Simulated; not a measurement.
Data:

```yaml
crystal:
  lattice:
    - [2.48907, 0.00000, 0.00000]
    - [-1.24454, 2.15560, 0.00000]
    - [0.00000, 0.00000, 5.73779]
  atoms:
    - { symbol: B, position: [0.33333, 0.66667, 0.25000] }
    - { symbol: B, position: [0.66667, 0.33333, 0.75000] }
    - { symbol: N, position: [0.33333, 0.66667, 0.75000] }
    - { symbol: N, position: [0.66667, 0.33333, 0.25000] }
```

Hexagonal BN, relaxed under a pressure of 9 GPa. No spin polarisation.

Computed with PBE-D3(BJ), spin-orbit coupling left out. k-mesh 15×15×5 (Γ-centred); smearing 0.05 eV (Fermi–Dirac).

**Question.** Predict the electron mass, smallest direct gap, width of the top valence band and gap character.

**Answer.** The electron mass (principal values) is 0.31, 0.83, 2.1 mₑ, the smallest direct gap is 4.34 eV and the width of the top valence band is 3.50 eV. The gap character is indirect, K–Γ (17 % along) → L–M (50 % along).

Masses are band curvatures over ±0.01 Å⁻¹ around the edge. Each relaxation kept the symmetry of its starting cell; stability was not tested.
